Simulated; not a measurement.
Take PtS2 in the CdI2 type structure (space group P-3m1, No. 164; a = 3.560 Å, c = 4.382 Å; layered; relaxed with 0.1 eV smearing) as the base.

Structures relaxed with PBEsol-D3(BJ), no spin-orbit coupling.

Base:

Simulated powder pattern, Cu Kα1, λ = 1.54056 Å (kinematic, ideal powder, no thermal factors, no anomalous dispersion; the 8 strongest lines at most, above 2 %, up to 2θ = 90°):

```csv
2θ (°),I/Imax (%),hkl
20.25,53,(001)
28.94,51,(100)
35.58,100,(011)
51.10,43,(102)
51.29,27,(110)
55.70,23,(111)
63.98,18,(201)
86.33,17,(121)
```

Now apply this change: an isotropic linear strain of +2.00 %, atoms relaxed at fixed cell.

Q: Where do the lines fall after the change?

A: 
Simulated powder pattern, Cu Kα1, λ = 1.54056 Å (kinematic, ideal powder, no thermal factors, no anomalous dispersion; the 8 strongest lines at most, above 2 %, up to 2θ = 90°):

```json
[
 {"2θ (°)": "19.85", "I/Imax (%)": "57", "hkl": "(001)"},
 {"2θ (°)": "28.36", "I/Imax (%)": "52", "hkl": "(100)"},
 {"2θ (°)": "34.86", "I/Imax (%)": "100", "hkl": "(011)"},
 {"2θ (°)": "50.03", "I/Imax (%)": "44", "hkl": "(102)"},
 {"2θ (°)": "50.21", "I/Imax (%)": "28", "hkl": "(110)"},
 {"2θ (°)": "54.51", "I/Imax (%)": "25", "hkl": "(111)"},
 {"2θ (°)": "62.58", "I/Imax (%)": "19", "hkl": "(201)"},
 {"2θ (°)": "84.24", "I/Imax (%)": "17", "hkl": "(121)"}
]
```

The indices refer to the base's conventional cell; one index is shown for lines that coincide.

No phonon test of stability was made. All final runs are without spin polarisation.
